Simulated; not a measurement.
A bare Pd wire along [111], 13 atoms a period, relaxed period 6.349 Å, atoms relaxed at each strain.

```csv
strain,energy (meV a period),axial force (nN)
-0.015,+19.8,-0.65
+0.015,+17.5,+0.60
```

Level of theory: PBE (plane waves to 420 eV, PAW). Mesh 1×1×10. No spin polarisation, so a magnetic state wasn't tested. It repeats along c; a and b span vacuum. An idealised model, cut from the bulk lattice. Symmetry and one short period hold its shape; lower forms weren't sought. Buckling under compression is shut out by symmetry and the short period. Energies are free energies at a Fermi–Dirac width of 0.05 eV, from the unstrained cell.

Largest distance between nuclei across the axis 5.4 Å.

Problem. Work out the axial stiffness dF/dε in two ways, and what it means for a modulus.

Solution. From the forces: (+0.60 − (-0.65))/0.030 = 41.7 nN. From the energies: (E₊ + E₋)/(ε² c) = 0.0373 eV/(0.015² × 6.349 Å) = 26.11 eV/Å = 41.8 nN. The two agree to within 1 %. A modulus needs an area, which is a convention at this size: a disc as wide as the nuclei (5.4 Å) gives 182 GPa, one 2.5 Å wider 85 GPa.
